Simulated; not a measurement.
Consider a 32-atom cell of Ga(P,As) started in the zinc blende structure, site fractions P 0.250, As 0.750, short-range order -0.06 in the first shell of the mixed sites (0 is random, a negative value favours unlike neighbours), space group P1 at the end. Its start:

```
CELL_PARAMETERS angstrom
     -5.68119     5.68139     5.68184
      5.68151    -5.68194     5.68270
      5.68272     5.68346    -5.68239
ATOMIC_POSITIONS crystal
  Ga 0.99856 0.24915 0.74886
  Ga 0.98984 0.50087 0.49039
  Ga 0.00929 0.74972 0.25994
  Ga 0.25038 0.00030 0.74075
  Ga 0.00183 0.00037 0.00067
  Ga 0.24953 0.23752 0.49877
  Ga 0.24928 0.50961 0.26179
  Ga 0.49910 0.74959 0.73978
  Ga 0.25011 0.75104 0.99858
  Ga 0.49170 0.98987 0.50092
  Ga 0.50926 0.25975 0.25985
  Ga 0.75117 0.49937 0.73939
  Ga 0.50143 0.50083 0.00060
  Ga 0.73789 0.74034 0.49851
  Ga 0.75012 0.99910 0.25102
  Ga 0.76239 0.26325 0.01080
  As 0.24998 0.50061 0.00341
  As 0.24758 0.74863 0.74437
  P  0.25061 0.99529 0.49822
  As 0.50124 0.24984 0.00078
  As 0.25197 0.25345 0.25293
  As 0.49995 0.49889 0.74680
  P  0.49702 0.74818 0.49792
  As 0.74946 0.00100 0.99881
  As 0.49990 0.00126 0.25328
  As 0.74721 0.24844 0.74853
  P  0.75025 0.50262 0.49847
  As 0.99891 0.74814 0.00129
  As 0.75235 0.74918 0.25351
  As 0.99752 0.99654 0.74668
  As 0.00110 0.25240 0.49913
  P  0.00308 0.50485 0.25525
```

The mixing enthalpy is taken against the end members in the zinc blende type, relaxed in the same cell and mesh.

Level of theory: PBE (plane waves to 420 eV, PAW). No spin–orbit coupling; PBE gaps are too small against experiment. Its k-point mesh 3×3×3, Fermi–Dirac width 0.01 eV.

```
end member  weight  volume per atom (Å³)  PBE gap (eV)
----------  ------  --------------------  ------------
GaP          0.250                 20.88          1.57
GaAs         0.750                 23.70          0.16
```

Problem. Predict the alloy's volume, bond lengths, mixing enthalpy and gap.

Solution. 
* **volume per atom**: 22.95 Å³
* **As–Ga bonds**: 2.480 Å on average, from 2.467 to 2.496 (48)
* **Ga–P bonds**: 2.406 Å on average, from 2.391 to 2.418 (16)
* **mixing enthalpy per site of the mixed sublattice**: 10 meV
* **departure of the mean lattice parameter from Vegard's line**: under 0.15 %, inside the noise of the relaxations
* **PBE gap over the mesh and listed points off it**: 0.48 eV
